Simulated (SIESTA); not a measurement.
## A self-consistent single point of Be (P-3m1, 2 atoms in the cell) with SIESTA

Level of theory: GGA PBE, numerical atomic orbitals DZP, PseudoDojo PBE standard norm-conserving potentials (rewritten from UPF to PSML) in SIESTA.

Input as run:

```
# files in the folder: Be.psml (PseudoDojo PBE standard)
SystemName  Be
SystemLabel Be

NumberOfAtoms                2
NumberOfSpecies              1
%block ChemicalSpeciesLabel
  1 4 Be
%endblock ChemicalSpeciesLabel
LatticeConstant              1.0 Bohr
%block LatticeVectors
     2.152917731   -3.728962547    0.000000000
     2.152917731    3.728962547    0.000000000
     0.000000000    0.000000000    6.731393429
%endblock LatticeVectors
AtomicCoordinatesFormat      ScaledCartesian
%block AtomicCoordinatesAndAtomicSpecies
     2.152917731    1.242990002    1.777336927  1
     2.152917731   -1.242990002    5.048545071  1
%endblock AtomicCoordinatesAndAtomicSpecies

XC.functional                GGA
XC.authors                   PBE
PAO.BasisSize                DZP
PAO.EnergyShift              0.005 Ry
PAO.Polarization.NonPerturbative true
MeshCutoff                   300 Ry
%block kgrid.MonkhorstPack
   14   0   0  0.0
    0  14   0  0.0
    0   0   8  0.0
%endblock kgrid.MonkhorstPack
OccupationFunction           FD
ElectronicTemperature        1160.45 K

MaxSCFIterations             150
SCF.Mixer.Method             Pulay
SCF.Mixer.Weight             0.2
SCF.Mixer.History            8
SCF.DM.Tolerance             1.0E-05
Diag.ParallelOverK           true
WriteForces                  true
Charge.Mulliken              end
```

Output, abridged:

```
reinit: Reading from file input.fdf

reinit: System Name: Be
reinit: System Label: Be

coor:   Atomic-coordinates input format  =     Cartesian coordinates
coor:                                          (in units of alat)

siesta: Atomic coordinates (Bohr) and species
siesta:      2.15292   1.24299   1.77734  1        1
siesta:      2.15292  -1.24299   5.04855  1        2

siesta: System type = bulk

initatomlists: Number of atoms, orbitals, and projectors:      2    12    16

siesta: ******************** Simulation parameters ****************************
redata: Spin configuration                          = none
redata: Time-Reversal Symmetry                      = T
redata: Number of Atomic Species                    =        1
redata: Mesh Cutoff                                 =   300.0000 Ry
redata: Net charge of the system                    =     0.0000 |e|
redata: Min. number of SCF Iter                     =        0
redata: Max. number of SCF Iter                     =      150
redata: SCF convergence failure will abort job
redata: SCF mix quantity                            = Hamiltonian
redata: Mix DM or H after convergence               =   F
redata: Recompute H after scf cycle                 =   F
redata: Mix DM in first SCF step                    =   T
redata: No kicks to SCF
redata: DM Mixing Weight for Kicks                  =     0.5000
redata: Require Harris convergence for SCF          =   F
redata: Harris energy tolerance for SCF             =     0.000100 eV
redata: Require DM convergence for SCF              =   T
redata: DM tolerance for SCF                        =     0.000010
redata: Require EDM convergence for SCF             =   F
redata: EDM tolerance for SCF                       =     0.001000 eV
redata: Require H convergence for SCF               =   T
redata: Hamiltonian tolerance for SCF               =     0.001000 eV
redata: Require (free) Energy convergence for SCF   =   F
redata: (free) Energy tolerance for SCF             =     0.000100 eV
redata: Using DFT-D3 dispersion                     =   F
redata: Using Saved Data (generic)                  =   F
redata: Method of Calculation                       = Diagonalization
redata: Electronic Temperature                      =  1160.4500 K
redata: Number of TDED substeps                     =        3
redata: Dynamics option                             = Single-point calculation
redata: Save all siesta data in one NC              =   F
redata: ***********************************************************************

%block SCF.Mixers
  Pulay
%endblock SCF.Mixers

%block SCF.Mixer.Pulay
  # Mixing method
  method pulay
  variant stable

  # Mixing options
  weight 0.2000
  weight.linear 0.2000
  history 8
%endblock SCF.Mixer.Pulay

DM_history_depth set to one: no extrapolation allowed by default for geometry relaxation
Size of DM history Fstack: 1
Total number of electrons:     8.000000
Total ionic charge:     8.000000

* ProcessorY, Blocksize:    1  13

* Orbital distribution balance (max,min):    12    12

k-point displ. along   1 input, could be:     0.00    0.50
k-point displ. along   2 input, could be:     0.00    0.50
k-point displ. along   3 input, could be:     0.00    0.50
 Kpoints in:          896 . Kpoints trimmed:          851

siesta: k-grid: Number of k-points = 851
siesta: k-points from Monkhorst-Pack grid
siesta: k-cutoff (effective) =    14.248 Ang
siesta: k-point supercell and displacements
siesta: k-grid:    14     0     0      0.000
siesta: k-grid:     0    14     0      0.000
siesta: k-grid:     0     0     8      0.000

diag: Algorithm                                     = D&C
diag: Parallel over k                               =   F
diag: Use parallel 2D distribution                  =   F
diag: Parallel block-size                           = 13
diag: Parallel distribution                         =     1 x     1
diag: Used triangular part                          = Lower
diag: Absolute tolerance                            =  0.100E-15
diag: Orthogonalization factor                      =  0.100E-05
diag: Memory factor                                 =  1.0000

superc: Internal auxiliary supercell:     9 x     9 x     5  =     405
superc: Number of atoms, orbitals, and projectors:    810   4860   6480

                        Single-point calculation

superc: Internal auxiliary supercell:     9 x     9 x     5  =     405
superc: Number of atoms, orbitals, and projectors:    810   4860   6480

outcell: Unit cell vectors (Ang):
        1.139275   -1.973282    0.000000
        1.139275    1.973282    0.000000
        0.000000    0.000000    3.562100

outcell: Cell vector modules (Ang)   :    2.278550    2.278550    3.562100
outcell: Cell angles (23,13,12) (deg):     90.0000     90.0000    120.0000
outcell: Cell volume (Ang**3)        :     16.0160
new_DM -- step:     1
Initializing Density Matrix...

Attempting to read DM from file... Failed...
DM filled with atomic data:

InitMesh: MESH = 24 x 24 x 40 = 23040
InitMesh: Mesh cutoff (required, used) =   300.000   348.506 Ry

stepf: Fermi-Dirac step function

        iscf     Eharris(eV)        E_KS(eV)     FreeEng(eV)     dDmax    Ef(eV) dHmax(eV)
   scf:    1     -724.812678     -758.816967     -758.822723  0.831634-15.582135  0.406600
   scf:    2     -758.828578     -758.823042     -758.828810  0.018966-15.571221  0.318292
   scf:    3     -758.830176     -758.827577     -758.833378  0.026162-15.549209  0.118515
   scf:    4     -758.827630     -758.827605     -758.833433  0.004838-15.540926  0.000905
   scf:    5     -758.827605     -758.827605     -758.833433  0.000074-15.541000  0.000208
   scf:    6     -758.827605     -758.827605     -758.833433  0.000124-15.541065  0.000070
   scf:    7     -758.827605     -758.827605     -758.833433  0.000041-15.541089  0.000003
mix: Pulay -- inversion failed, > SVD [rank/size] 4 / 6
   scf:    8     -758.827605     -758.827605     -758.833433  0.000001-15.541089  0.000002

SCF Convergence by DM+H criterion
max |DM_out - DM_in|         :     0.0000006701
max |H_out - H_in|      (eV) :     0.0000021492
SCF cycle converged after 8 iterations

Using DM_out to compute the final energy and forces

siesta: E_KS(eV) =             -758.8276

siesta: E_KS - E_eggbox =      -758.8276

siesta: Atomic forces (eV/Ang):
     1    0.000000    0.000087   -0.484776
     2   -0.000000   -0.000066    0.476229
   Tot   -0.000000    0.000021   -0.008548
   Max    0.484776
   Res    0.277429    sqrt( Sum f_i^2 / 3N )
   Max    0.484776    constrained

Stress tensor Voigt[x,y,z,yz,xz,xy] (kbar):       18.29       16.24      -22.52        0.00       -0.00        0.00
(Free)E + p*V (eV/cell)     -758.8735
Target enthalpy (eV/cell)     -758.8334

siesta: Program's energy decomposition (eV):
siesta: Ebs     =      -547.067940
siesta: Eions   =       702.091478
siesta: Ena     =        87.684060
siesta: Ekin    =       471.554243
siesta: Enl     =      -481.339073
siesta: Eso     =         0.000000
siesta: Edftu   =         0.000000
siesta: DEna    =        -1.681618
siesta: DUscf   =         0.069049
siesta: DUext   =         0.000000
siesta: Ex      =      -124.608761
siesta: Ec      =        -8.414028
siesta: Exc     =      -133.022789
siesta: Eharris =      -758.827605
siesta: Etot    =      -758.827605
siesta: FreeEng =      -758.833433

siesta: Atomic forces (eV/Ang):
siesta:      1    0.000000    0.000087   -0.484776
siesta:      2   -0.000000   -0.000066    0.476229
siesta: ----------------------------------------
siesta:    Tot   -0.000000    0.000021   -0.008548

siesta: Stress tensor (static) (eV/Ang**3):
siesta:     0.011414    0.000000   -0.000000
siesta:     0.000000    0.010136    0.000001
siesta:    -0.000000    0.000001   -0.014054

siesta: Cell volume =         16.015991 Ang**3

siesta: Pressure (static):
siesta:                Solid            Molecule  Units
siesta:          -0.00002721         -0.00021578  Ry/Bohr**3
siesta:          -0.00249864         -0.01981203  eV/Ang**3
siesta:          -4.00326405        -31.74237560  kBar

mulliken: Atomic and Orbital Populations:

Species: Be
Atom  Qatom  Qorb
               1s      2s      2s      2py     2pz     2px
   1  4.000   2.017   0.273  -0.102   0.595   0.622   0.595
   2  4.000   2.017   0.273  -0.102   0.595   0.622   0.595

mulliken: Qtot =        8.000

Mulliken Atomic Populations:
Atom #   charge [q] valence [e]  Species
     1    -0.000005    4.000005  Be
     2     0.000005    3.999995  Be
 Total    -0.000000
```

The run converged in 8 iterations.

The starting cell has typed, rounded lattice constants, without a prior relaxation at this level. Its lattice was rescaled by up to half a per cent. One atom was moved a little off its site on purpose. Values carry the incompleteness of an atom-centred basis.

Cost on one core of a shared machine: roughly 30 s.
